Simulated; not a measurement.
Start from Ir in the fcc (Cu type) structure (space group Fm-3m, No. 225; a = 3.831 Å; relaxed with 0.1 eV smearing). Axes: x, y, z lie along the cube axes.

Calculations: PBEsol, without spin-orbit coupling.

Before the change:

| Property | Result |
|---|---|
| Pressure | 0.0 GPa |
| Shortest interatomic distance | 2.709 Å |

Perturbation: compressive biaxial strain of 1.67 % in the plane normal to [111], as in epitaxy on a mismatched substrate; the out-of-plane cell vector and the atoms relax.

Estimate the effect on the pressure.

The pressure (mean of the normal stresses, compression positive) goes from zero to 10.6 GPa.

What does the calculation give for the shortest interatomic distance after the change?

The shortest interatomic distance decreases by 0.045 Å (2.709 Å → 2.664 Å).

What happens to the energy relative to the base?

The energy goes up by 22 meV/atom.

What happens to the ratio −ε⊥/ε∥?

The ratio −ε⊥/ε∥ is 0.52.

Stability against distortions was not tested. The final runs are not spin-polarised.
